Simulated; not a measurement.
**V2O3: pressure series**

Start from V$_{2}$O$_{3}$ in the corundum structure (space group R-3c, No. 167; a = 4.775 Å, c = 14.234 Å (hexagonal axes); ferromagnetic).

Cell and atoms are relaxed at each pressure.

Computed with Kohn–Sham DFT with the PBEsol functional, run with PAW and 420 eV plane waves, no SOC, earlier PAW set.

```tsv
P (GPa)	V (Å³/atom)
-1.99	9.446
-0.98	9.407
0.89	9.336
2.09	9.293
4.50	9.208
8.99	9.059
15.00	8.877
22.50	8.670
30.00	8.480
```

**Question.** Fit a third-order Birch–Murnaghan equation of state.

**Answer.** Least squares on P(V) = (3B₀/2)[(V₀/V)^(7/3) − (V₀/V)^(5/3)]·[1 + (3/4)(B₀′ − 4)((V₀/V)^(2/3) − 1)] gives V₀ = 9.37 Å³/atom, B₀ = 252 GPa and B₀′ = 3.6.

The magnetic state is the one reached from the starting moments; the real material's order can differ, and small cells can't hold many antiferromagnetic ones. Load acts through the strain it causes; cell and atoms are relaxed under it. No phonon test of stability was made. No other phases were tried under pressure. No Hubbard U is applied, and correlation can decide whether such a compound is a metal. The base started in P-1 and relaxed to R-3c at this level.
